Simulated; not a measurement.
# YN: energy against strain

YN (rock salt, Fm-3m, 14.315 Å³/atom at rest) under an equal strain ε in the (001) plane with the normal axis free, as in a coherent film. PBEsol in a plane-wave DFT program (PAW, default set), 420 eV, 12×12×12 Γ-centred mesh, Fermi-Dirac smearing 0.05 eV; ions are relaxed within the symmetry of each cell.

Here s stands for strain and y for E less E0.

| strain (%) | E less E0 (meV/atom) |
|---|---|
| -3.00 | ? |
| -1.50 | 8.36 |
| -1.00 | 3.64 |
| -0.50 | 0.89 |
| 0.00 | 0.00 |
| 0.50 | 0.85 |
| 1.00 | 3.34 |
| 1.50 | 7.39 |

Problem. Fit y against s with a parabola, and predict the withheld value at s = -3.00.

Solution. Least squares gives y = -0.006 - 0.2536·s + 3.5014·s². Residuals (row less fit): 0.107, -0.109, -0.106, 0.006, 0.107, 0.098, -0.102; standard error 0.129 (degrees of freedom: 4). Twice the quadratic coefficient over the volume, 2 × 3.5014 meV × 10⁴ × 0.1602 / 14.315 Å³, is twice the biaxial elastic modulus of this plane = 784 ± 13 GPa. At the withheld row, y = -0.006 - 0.2536 × (-3.0) + 3.5014 × (-3.0)² = 32.267 meV/atom. The calculation gives 35.53 meV/atom, 3.263 meV/atom above the prediction (9.2 % of the range of y in the table). The row lies outside the fitted rows, so this is an extrapolation. From the scatter of the fitted rows alone, a prediction at this place has a standard error of 0.492 meV/atom, so the miss is 6.6 times that.

One order more, fitted to all 13 runs of the series, follows each within 0.04, so the miss is the next term of a smooth law. This level leaves no gap over 0.05 eV at strain -3.00, -1.50, -1.00, -0.50, 1.00, 1.50, where the mesh may be coarse. Rows are the converged runs of the series near zero and its far end; series whose fitted rows scatter by over a few per cent of the range, as at a crossing or softening among them, aren't shown in this form. Most that stay on the fit to the last digits aren't either.
